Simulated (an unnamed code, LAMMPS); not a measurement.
## Si sphere of 29 atoms, radius 0.50 nm, coherent in Ge, 6x6x6 cubic cells at the host's lattice parameter

Cell 34.56 × 34.56 × 34.56 Å, Si29Ge1699, 1728 atoms. Prepared with LAMMPS with Tersoff's 1989 multicomponent potential (SiCGe.tersoff): minimisation of the atoms' positions in this fixed cell, which is too wide for the classical potential and leaves it under a tension of 3.8 GPa (PBE: 0.1 GPa). 

That structure was relaxed on with PBE, support functions at accuracy medium on the grid of 370 eV run with the unnamed code. Basis: localised support functions (accuracy medium) on a full density matrix. k-points: zone centre alone; occupations: Fermi-Dirac, 0.010 eV; spin polarisation not allowed. Spin-orbit coupling is left out.

Question: What does DFT change in the classical structure?

Answer: The energy falls by 0.6 meV an atom over 3 steps; atoms move by 0.009 Å root mean square, 0.04 Å at most.
```json
[
 {"quantity": "4-fold atoms (%)", "classical minimum": "100.0", "after DFT steps": "100.0"},
 {"quantity": "spread of bond angles (°)", "classical minimum": "0.3", "after DFT steps": "0.4"}
]
```
